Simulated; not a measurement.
Functionals compared on the (10-10) surface of MgB2 in its 1x1 cell (cut with top plane Mg, bottom plane Mg), outermost plane spacing 0.89 Å in the ideal cut (one of several cuts of this face), with 1 Mg a cell over the bulk's ratio, in the program (plane waves, PAW). The structure was relaxed with PBE; the other rows are single points on it. Cutoff 420 eV (500 eV for r2SCAN).

Slab: 13 atoms, B8Mg5, 10.7 Å thick at the start; k 12x11x1, smearing 0.1 eV, dipole-corrected; all atoms relaxed; symmetry of the start imposed; no spin, no spin-orbit, no U. These notes are the PBE run's.

```
functional  work function of the top face (eV)          rough cost of the single point
----------  ----------------------------------  --------------------------------------
PBE                                       3.77                                       –
LDA                                        [?]            very roughly 30 core-seconds
PBEsol                                    3.82                 roughly 30 core-seconds
RPBE                                      3.69  about 30 core-seconds (a rough figure)
r2SCAN                                    3.83                 roughly 70 core-seconds
```

**Question.** Some entries are withheld; supply them.

**Answer.** 
- LDA, work function of the top face (eV): 3.93

The program is a quantum-chemistry and plane-wave code.
